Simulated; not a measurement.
Base system: Rh in the fcc (Cu type) structure (space group Fm-3m, No. 225; a = 3.8015 Å; relaxed with 0.1 eV smearing). Axes: x, y, z lie along the cube axes.

Level of theory: r2SCAN (plane waves to 500 eV, PAW, no SOC).

Strains are applied to the cell and any free atomic positions relax.

One change was made to it. Results:

```csv
quantity,base,after
energy relative to the base (free energy F),0 meV/atom,+1.1 meV/atom
shortest interatomic distance,2.688 Å,2.673 Å
```

Q: Which of these changes matches the shifts?
A. tensor shear ε_xy = +1.14 %
B. tensor shear ε_xy = +2.00 %
C. tensor shear ε_xy = +0.57 %
D. tensor shear ε_xy = +0.86 %

A: C, tensor shear ε_xy = +0.57 %. For comparison, the energy relative to the base in the other runs: tensor shear ε_xy = +2.00 % gives +13 meV/atom; tensor shear ε_xy = +0.86 % gives +2.5 meV/atom; tensor shear ε_xy = +1.14 % gives +4.3 meV/atom.

Whether these cells are dynamically stable was not tested. All final runs are without spin polarisation.

The program is a code for electronic structure.
